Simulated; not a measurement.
## Band gap (eV)

Cell A: Sn (white tin, I4₁/amd), 2 atoms in the cell, k-point mesh 22×22×22 on the run's own vectors. Conventional cell: a = b = 5.8626 Å, c = 3.1683 Å, α = β = γ = 90.00°.

Cell B: SnO2 (rutile, P4₂/mnm), 6 atoms in the cell, k-point mesh 10×8×8 on the run's own vectors. Conventional cell: a = b = 4.7933 Å, c = 3.2303 Å, α = β = γ = 90.00°.

Plane-wave PAW calculations with the program, its default PAW set, cutoff 420 eV, 500 eV for r2SCAN. The structures are at rest with PBE+D3(BJ); other levels are single points on them. HSE06 runs on coarser k-point meshes, its gaps mended by the PBE difference between the two meshes. Some cells are metallic or hold partly filled levels, where a hybrid on a coarse mesh is less sure. Neutral cells; Fermi-Dirac smearing of at most 0.10 eV in the solids, energies taken to zero width. The lattices are those relaxed with PBE+D3(BJ), so at other levels the solids can be strained, which adds to the spread. No structure search was made; lower ones may exist. Spin-orbit coupling is left out. A dispersion term ran beside these levels; it doesn't touch the electrons. Gaps are highest filled to lowest empty Kohn-Sham level on the run's k-point mesh, states of defects and surfaces included; edges off the mesh make the true gap smaller, and under 0.08 eV counts as none.

| system | PBE | r2SCAN | HSE06 |
|---|---|---|---|
| A | none | none | none |
| B | 0.84 (direct) | 1.49 (direct) | ? |

Question: Complete the blanks.

Answer: 
- B, HSE06: 2.55
